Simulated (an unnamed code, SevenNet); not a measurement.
For BeSO4 (I-4, No. 82), the machine-learned potential SevenNet-l3i5 (trained on PBE and PBE+U data) gives:

| Item | Value |
|---|---|
| equilibrium lattice constant a | 4.630 Å |
| lattice parameter c | 6.965 Å |

### Question
What does r²SCAN+rVV10 in the unnamed code (PAW) give for the same quantities?

### Answer

- lattice constant a: 4.422 Å (falls by 4.5 %)
- lattice parameter c: 6.911 Å (decreases by 0.8 %)

Changes are worked out from the printed values.

Unless a cell is named, each level is at its own relaxed cell (SevenNet-l3i5 12.44, r²SCAN+rVV10 11.26 Å³/atom).

The unnamed code's density-functional and Hartree–Fock values are scalar-relativistic unless marked +SOC, with PAW data made under PBE.

The unnamed code is a program for electronic structure.
